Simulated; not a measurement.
# AlN: response to strain

Base system: AlN in the zinc blende structure (space group F-43m, No. 216; a = 4.3698 Å).

Strains are applied to the cell and any free atomic positions relax.

The values are results of r2SCAN (plane waves to 500 eV, PAW, scalar-relativistic without spin-orbit coupling), not measurements.

Candidates:
(a) isotropic strain −1.00 %
(b) isotropic strain −3.00 %
(c) isotropic strain −1.50 %
(d) isotropic strain −2.50 %
(e) isotropic strain −2.00 %

Notes on the quantities. energy relative to the base: free energy F.

### Question
Order them by energy relative to the base, highest first.

### Answer
(b) isotropic strain −3.00 % (+60 meV/atom), (d) isotropic strain −2.50 % (+41 meV/atom), (e) isotropic strain −2.00 % (+26 meV/atom), (c) isotropic strain −1.50 % (+14 meV/atom), (a) isotropic strain −1.00 % (+6.4 meV/atom)

No phonon test of stability was made. This is not the structure that AlN has at room temperature and ambient pressure.

The program is a first-principles code.
